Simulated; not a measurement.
Surface energy of the (31-42) surface of hcp Ti in its 1x1 cell, outermost plane spacing 0.23 Å in the ideal cut, worked from total energies, which count from the potentials' own zero.

The numbers are results of PBEsol, at the PBE geometry (plane waves to 420 eV, PAW), not measurements.

Model: 32-atom slab, 10.4 Å thick at the start (thin: gaps and levels are the slab's own), 6x5x1 mesh, Fermi-Dirac 0.1 eV, dipole correction, single point; on the structure that PBE left under its start's symmetry; no spin, no spin-orbit, no U.

```tsv
quantity	value
slab, Ti32	-79150.3348 eV
bulk cell, Ti2, on the slab's in-plane mesh	-4947.7718 eV
area of one face	51.505 Å²
```

Problem. What surface energy follows, as the mean over the slab's two faces?

Solution. the slab holds N = 16 bulk cells, so E(slab) − N·E(bulk) = 14.014 eV. Divided by 2A = 103.01 Å² this is 136.1 meV/Å², and with 1 eV/Å² = 16.02 J/m², γ = 2.18 J/m².
